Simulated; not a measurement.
Subject: the energy of the free Cu sheet (cell A) over Cu (fcc, Fm-3m). Reaction: Cu (fcc) → cell A. Negative: the products are lower in energy. The value is per atom of the right-hand side.

Cell A: a sheet of composition Cu, 1 atom, hexagonal cell of 2.43 Å (5.1 Å²), symmetry P6/mmm, 0.0 Å thick under 16 Å of vacuum, in-plane vectors relaxed; planes from bottom to top: Cu; a model cell; spin state with PBE: run without spin, k-point mesh 30×30×1.
```
CELL_PARAMETERS angstrom
      2.42933     0.00000     0.00000
     -1.21467     2.10386     0.00000
      0.00000     0.00000    16.00000
ATOMIC_POSITIONS crystal
  Cu 0.00000 0.00000 0.50000
```

Reference: Cu (fcc, Fm-3m), 1 atom in the cell; spin state with PBE: run without spin, k-point mesh 28×28×28 on the run's own vectors. Conventional cell: a = b = c = 3.630 Å, α = β = γ = 90.00°.

Plane-wave PAW calculations with the program, its default PAW set, cutoff 420 eV, 500 eV for r2SCAN. The structures are at rest with PBE; other levels are single points on them. Neutral cells; Fermi-Dirac smearing of at most 0.10 eV in the solids, energies taken to zero width. The lattices are those relaxed with PBE, so at other levels the solids can be strained, which can change the spread. A dispersion term (D3(BJ), or D4 for r2SCAN) was computed beside these levels and is taken off wherever the name lacks it. Nuclei at rest; no vibrational terms. Cell A has one atom, so it can't buckle; larger cells, in which the sheet could, weren't tried.

Q: What value does PBE give?

A: 721 meV/atom, for Cu (fcc) → cell A.

Q: What do the other levels give, and how wide is the spread?

A: 
```tsv
Method	value (meV/atom)	less PBE
r2SCAN	850	129
```

The levels span 129 meV/atom, from PBE (721) to r2SCAN (850).
